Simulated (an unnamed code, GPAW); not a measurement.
A GPAW input for a self-consistent single point of a sheet of TiS2 (3 atoms in the cell) (DFT PBEsol, plane waves, GPAW PAW datasets PBEsol (made by gpaw-setup)):

```python
from ase import Atoms
from ase.units import GPa
from gpaw import GPAW

atoms = Atoms(['Ti', 'S', 'S'],
              cell=[[3.423749, 0.000000, 0.000000],
                    [-1.711874, 2.965053, 0.000000],
                    [0.000000, 0.000000, 16.783707]],
              positions=[[-0.001126, -0.012661, 8.429617],
                         [0.011973, 1.958738, 9.772683],
                         [1.701027, 1.018979, 6.973278]],
              pbc=True)

calc = GPAW(mode={'name': 'pw', 'ecut': 850},
            xc='PBEsol',
            kpts={'size': (8, 8, 1), 'gamma': True},
            occupations={'name': 'methfessel-paxton', 'width': 0.136, 'order': 0},
            nbands=-9,
            convergence={'density': 1e-05},
            symmetry={'symmorphic': False, 'tolerance': 0.0005},
            maxiter=120,
            txt='-')

atoms.calc = calc

energy = atoms.get_potential_energy()
print('Energy (eV):', round(energy, 6))
forces = atoms.get_forces()
print('Forces (eV/Ang):')
print(forces.round(5))
stress = atoms.get_stress()
print('Stress (GPa, Voigt):', (stress / GPa).round(4))
```

Problem. Give the unnamed-code input for the same structure, mesh, smearing and functional.

Solution. One input that does it (others would too):

Unnamed-code input:
```yaml
# TiS2
crystal:
  lattice:
    - [3.423749, 0.000000, 0.000000]
    - [-1.711874, 2.965053, 0.000000]
    - [0.000000, 0.000000, 16.783707]
  atoms:
    - { symbol: Ti, position: [-0.002464, -0.004270, 0.502250] }
    - { symbol: S, position: [0.333801, 0.660608, 0.582272] }
    - { symbol: S, position: [0.668663, 0.343663, 0.415479] }
basis:
  ecutwfc: 420.0
kpoints:
  mp_grid:
    grid: [8, 8, 1]
hamiltonian:
  xc: pbesol
  pseudopotentials:
    kind: paw
scf:
  occupations:
    method: gaussian
    width: 0.136
output:
  forces: true
  eigenvalues: true
  stress: true
```

Basis, cutoffs, solver keys and any potentials are the target program's own. This input uses DFT, PBEsol, plane waves, default PAW files made with PBE.

The starting cell was generated: these elements placed on a structure prototype, without a prior relaxation; it need not be a known phase or ordering of this composition. Its atoms were displaced at random.
